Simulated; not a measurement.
A self-consistent single point of a (100) slab of PbTiO3 (cut from a parent of space group no. 221; 15 atoms in the cell) with the unnamed code.

Method: PBE, PAW files (plane waves; the unnamed code).

```
PbTiO3
1.0
    3.99819     0.00000     0.00000
    0.00000     3.99819     0.00000
    0.00000     0.00000    25.92500
Ti Pb O
3 3 9
Cartesian
  1.99909   1.99909   7.99999
  1.99909   1.99909  11.96999
  1.99909   1.99909  15.94001
  0.00000   0.00000   9.98499
  0.00000   0.00000  13.95501
  0.00000   0.00000  17.92501
  0.00000   1.99909   7.99999
  1.99909   1.99909   9.98499
  1.99909   0.00000   7.99999
  0.00000   1.99909  11.96999
  1.99909   1.99909  13.95501
  1.99909   0.00000  11.96999
  0.00000   1.99909  15.94001
  1.99909   1.99909  17.92501
  1.99909   0.00000  15.94001
```

Reference input (self-consistent single point, DFT, PBE, plane waves, PAW files): basis.ecutwfc = 420 eV; kpoints.mp_grid.grid = 7 7 1; hamiltonian.xc = pbe; hamiltonian.pseudopotentials = {kind: paw} (the program's default PAW files); scf.occupations.method = methfessel_paxton; scf.occupations.width = 0.1 eV; efield.axis = 3; efield.dipole_correction = true. This run's input differs from it in these lines:

Unnamed-code input:
```diff
@@ -29,5 +29,2 @@
   pseudopotentials: { paw: { folder: ./paw }, kind: paw }
-efield:
-  axis: 3
-  dipole_correction: true
 scf:
@@ -37,2 +34,3 @@
   eigenvalues: true
+  stress: true
```

Output (repeated stretches shortened):

```
SCF iter   1: F=—  HF=-48365.495817 eV  |F-HF|=—  |Δ(HF+E_count)|=         —  Δρ=1.39e-1  dr2=9.20e1  ethr=3.10e-3  ⟨swp⟩=6.1  Hψ=3211  notcnv=0
all-band conjugate gradients solve this SCF's bands
preconditioner: auto → Resta (q_TF=auto, 2.255 Å⁻¹)
SCF iter   2: F=—  HF=-48351.989872 eV  |F-HF|=—  |Δ(HF+E_count)|=    1.35e1  S|Δr|=    0.00e0  Δρ=1.60e-1  dr2=1.54e2  ethr=3.10e-3  ⟨swp⟩=4.2  Hψ=2350  notcnv=0  defer=66
   [... lines left out ...]
SCF iter  18: F=—  HF=-48342.386865 eV  |F-HF|=—  |Δ(HF+E_count)|=   9.29e-8  S|Δr|=    0.00e0  Δρ=2.28e-5  dr2=1.51e-6  ethr=2.88e-9  ⟨swp⟩=2.0  Hψ=1117  notcnv=0  defer=62
SCF iter  19: F=—  HF=-48342.386865 eV  |F-HF|=—  |Δ(HF+E_count)|=   6.73e-8  S|Δr|=    0.00e0  Δρ=9.00e-6  dr2=2.01e-7  ethr=1.15e-9  ⟨swp⟩=2.0  Hψ=1003  notcnv=0  defer=62
SCF iter  20: F=-48342.386865 eV  HF=-48342.386865 eV  |F-HF|=3.39e-8  |Δ(HF+E_count)|=   7.03e-8  S|Δr|=    0.00e0  Δρ=5.41e-6  dr2=9.31e-8  ethr=7.58e-11  ⟨swp⟩=14.0  Hψ=4028  notcnv=0
SCF 1 converged in 20 iterations: F = -48342.386865 eV  dr2 = 9.31e-8
Stability not checked (fill_not_monotonic)
Free energy (F): -48342.386865 eV
Internal energy: -48342.386865 eV  (E = F + TS)
E sigma→0 (E₀):  -48342.386865 eV
Fermi energy:    3.092552 eV
--- Forces (eV/Å), atoms counted from 1 ---
  atom   1  Ti    -0.00000000     0.00000000     2.65562302
  atom   2  Ti    -0.00000000     0.00000000     0.30282563
  atom   3  Ti     0.00000000     0.00000000     1.40376198
  atom   4  Pb     0.00000000     0.00000000    -0.73500786
  atom   5  Pb     0.00000000     0.00000000    -0.15862116
   [... lines left out ...]
  atom  15  O      0.00000000     0.00000000     0.11008268
--- Stress (GPa, compression-positive) ---
       -4.027978       0.000000       0.000000
        0.000000      -4.027978       0.000000
        0.000000       0.000000      -2.488900
  P = ⅓ Tr σ = -3.5150 GPa (-35.150 kbar)
  The stress holds the Pulay correction. Without it, at fixed plane waves, as pw.x and ABINIT print it: P = -3.6787 GPa
```

The run converged in 20 iterations. Against the reference run the free energy hardly moves (within 1 meV/atom), the largest force goes from 2.608 to 2.656 eV/Å and the gap on the mesh goes from 1.246 to 1.275 eV.

The starting cell has typed, rounded lattice constants, without a prior relaxation at this level. The slab is cut from that crystal, and its faces are unrelaxed. Its lattice was rescaled in the plane by a random factor within 2.5 % of one. Spin-orbit coupling is off. Spin polarisation is off, though cut faces can carry moments; a gap of a slab can lie between surface states. Forces in this geometry exceed 1 eV/Å.

Cost on one core of a shared machine: roughly 50 s.
